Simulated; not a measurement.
Band offset of AlAs/InP (110) on Ge by the potential line-up, from a (110) superlattice of 6 layers of AlAs and 6 of InP (both in the zinc blende type), in-plane lattice that of Ge; the cell holds Al6As6In6P6; the substrate's cell, relaxed on its own mesh, departs from cubic by 0.3 %. Offsets are the edge of InP less that of AlAs.

Levels used, each named beside its values: PBE (plane waves to 420 eV, PAW); HSE06 (plane waves to 420 eV, PAW). Geometries and values that name no level are of the first. Spin–orbit coupling is left out; PBE gaps are too small against experiment. Its k-point mesh 6×4×1, Fermi–Dirac width 0.01 eV. HSE06 ran on meshes of its own (5×4×5); its edges and gaps are taken over the mesh and over extra points off it, mostly where PBE has its edges.

| quantity (eV) | AlAs | InP |
|---|---|---|
| valence edge over the bulk's mean potential (HSE06) | 0.601 | 3.330 |
| conduction edge over the same (HSE06) | 2.706 | 4.565 |

In the superlattice the mean electrostatic potential energy in InP lies -2.445 eV against that in AlAs (PBE).

Q: Work out the offsets and the type of alignment.

A: Valence: 3.330 − (0.601) + (-2.445) = +0.28 eV. Conduction: 4.565 − (2.706) + (-2.445) = -0.59 eV. The junction is type I (straddling).
